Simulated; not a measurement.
Consider CaCl$_{2}$ (space group Pnnm, No. 58; a = 6.197 Å, b = 6.420 Å, c = 4.125 Å). Axes: x, y, z lie along a, b, c of the conventional cell.

The change: tensile biaxial strain of 1.92 % in the plane normal to [001], as in epitaxy on a mismatched substrate; the out-of-plane cell vector and the atoms relax.

Levels (PAW): PBEsol (420 eV, no spin-orbit coupling); r2SCAN (500 eV, no SOC).

The geometry is relaxed with PBEsol.

* **PBEsol lowest conduction level above the VBM at special points**: Γ 5.23 eV; S 5.51 eV; T 5.51 eV; Y 5.66 eV
* **PBEsol pressure**: -0.50 GPa
* **PBEsol width of the top valence band**: 0.65 eV

**Question.** What does r2SCAN give at this geometry for the lowest conduction level above the VBM at special points, pressure and width of the top valence band?

**Answer.** The lowest conduction level above the VBM at special points changes from Γ 5.23 eV; S 5.51 eV; T 5.51 eV; Y 5.66 eV to Γ 5.93 eV; S 6.21 eV; T 6.21 eV; Y 6.35 eV; the pressure goes up by 0.96 GPa (-0.50 GPa → 0.46 GPa); the width of the top valence band stays 0.65 eV.

Single points use the geometry relaxed with PBEsol. Their cutoffs differ, which shifts pressures a little. The levels and masses belong to the bands next to the band gap. Whether these cells are dynamically stable was not tested.
